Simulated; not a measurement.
A structure of (Zr,Ti)SiO4 alloy cell TiZrO8Si2 (zircon start) off equilibrium:

```yaml
crystal:
  lattice:
    - [6.51357, -0.00046, 5.98659]
    - [0.00042, -6.51361, -5.98655]
    - [-0.00050, 6.51361, -5.98655]
  atoms:
    - { symbol: Zr, position: [0.00251, 0.50000, 0.50251] }
    - { symbol: Ti, position: [0.50350, 0.75350, 0.25000] }
    - { symbol: Zr, position: [0.99749, 0.00000, 0.99749] }
    - { symbol: Ti, position: [0.49650, 0.24650, 0.75000] }
    - { symbol: Ti, position: [0.00000, 0.12711, 0.62711] }
    - { symbol: Zr, position: [0.50000, 0.37472, 0.37472] }
    - { symbol: Zr, position: [0.00000, 0.62528, 0.12527] }
    - { symbol: Ti, position: [0.50000, 0.87289, 0.87289] }
    - { symbol: Si, position: [0.50000, 0.62341, 0.62341] }
    - { symbol: Si, position: [0.00000, 0.87849, 0.37849] }
    - { symbol: Si, position: [0.50000, 0.12150, 0.12150] }
    - { symbol: Si, position: [0.00000, 0.37659, 0.87659] }
    - { symbol: Si, position: [0.99014, 0.24014, 0.25000] }
    - { symbol: Si, position: [0.49054, 0.50000, 0.99054] }
    - { symbol: Si, position: [0.00986, 0.75986, 0.75000] }
    - { symbol: Si, position: [0.50946, 0.00000, 0.50946] }
    - { symbol: O, position: [0.49724, 0.68849, 0.99009] }
    - { symbol: O, position: [0.00306, 0.94081, 0.74057] }
    - { symbol: O, position: [0.50274, 0.18203, 0.50887] }
    - { symbol: O, position: [0.99683, 0.42761, 0.24964] }
    - { symbol: O, position: [0.68314, 0.80778, 0.80718] }
    - { symbol: O, position: [0.19167, 0.06241, 0.56359] }
    - { symbol: O, position: [0.68414, 0.30585, 0.30712] }
    - { symbol: O, position: [0.19038, 0.56265, 0.06088] }
    - { symbol: O, position: [0.99695, 0.23751, 0.43776] }
    - { symbol: O, position: [0.49726, 0.50613, 0.17928] }
    - { symbol: O, position: [0.00317, 0.75281, 0.93077] }
    - { symbol: O, position: [0.50276, 0.99286, 0.69125] }
    - { symbol: O, position: [0.31686, 0.62403, 0.62464] }
    - { symbol: O, position: [0.80833, 0.87192, 0.37074] }
    - { symbol: O, position: [0.31587, 0.12298, 0.12171] }
    - { symbol: O, position: [0.80962, 0.37049, 0.87226] }
    - { symbol: O, position: [0.49823, 0.43735, 0.62774] }
    - { symbol: O, position: [0.00127, 0.69416, 0.37829] }
    - { symbol: O, position: [0.50119, 0.93759, 0.12926] }
    - { symbol: O, position: [0.99940, 0.19222, 0.87536] }
    - { symbol: O, position: [0.17797, 0.24720, 0.25036] }
    - { symbol: O, position: [0.67316, 0.49387, 0.99113] }
    - { symbol: O, position: [0.20024, 0.76249, 0.75943] }
    - { symbol: O, position: [0.69839, 0.00715, 0.50990] }
    - { symbol: O, position: [0.50177, 0.62950, 0.43912] }
    - { symbol: O, position: [0.99873, 0.87702, 0.19288] }
    - { symbol: O, position: [0.49881, 0.12808, 0.93641] }
    - { symbol: O, position: [0.00060, 0.37597, 0.69282] }
    - { symbol: O, position: [0.30160, 0.31151, 0.80875] }
    - { symbol: O, position: [0.82203, 0.57240, 0.56923] }
    - { symbol: O, position: [0.32684, 0.81797, 0.32072] }
    - { symbol: O, position: [0.79976, 0.05919, 0.06224] }
```

These are PBE (plane waves to 420 eV, PAW) values and carry that method's errors. Scalar-relativistic, without spin–orbit coupling; the runs are not spin-polarised. Its k-point mesh 4×3×3, Fermi–Dirac width 0.01 eV.

What forces act on the atoms (eV/Å, in the order given), and what is the pressure?


```tsv
atom	Fx	Fy	Fz
Zr1	0.011	0.011	0.000
Ti2	-0.013	0.013	0.000
Zr3	-0.011	-0.011	0.000
Ti4	0.013	-0.013	0.000
Ti5	0.000	0.000	0.052
Zr6	0.000	0.000	-0.005
Zr7	0.000	0.000	0.005
Ti8	0.000	0.000	-0.052
Si9	0.000	0.000	-0.051
Si10	0.000	0.000	0.087
Si11	0.000	0.000	-0.087
Si12	0.000	0.000	0.052
Si13	0.026	-0.026	0.000
Si14	-0.003	-0.003	0.000
Si15	-0.026	0.026	0.000
Si16	0.003	0.003	0.000
O17	0.002	0.002	-0.020
O18	0.005	-0.018	-0.006
O19	-0.008	-0.009	-0.003
O20	-0.003	-0.003	0.006
O21	0.016	0.003	0.019
O22	-0.026	-0.002	-0.034
O23	0.003	-0.001	0.013
O24	0.023	0.004	-0.015
O25	-0.005	0.018	-0.006
O26	0.008	0.009	-0.003
O27	0.003	0.003	0.006
O28	-0.002	-0.002	-0.020
O29	-0.016	-0.003	0.019
O30	0.026	0.002	-0.034
O31	-0.003	0.001	0.013
O32	-0.023	-0.004	-0.015
O33	0.004	0.023	0.015
O34	-0.001	0.003	-0.013
O35	-0.002	-0.026	0.034
O36	0.003	0.016	-0.019
O37	0.003	0.003	-0.006
O38	0.009	0.008	0.003
O39	0.018	-0.005	0.006
O40	-0.002	-0.002	0.020
O41	-0.004	-0.023	0.015
O42	0.001	-0.003	-0.013
O43	0.002	0.026	0.034
O44	-0.003	-0.016	-0.019
O45	0.002	0.002	0.020
O46	-0.003	-0.003	-0.006
O47	-0.009	-0.008	0.003
O48	-0.018	0.005	0.006
```

Pressure: -0.08 GPa.
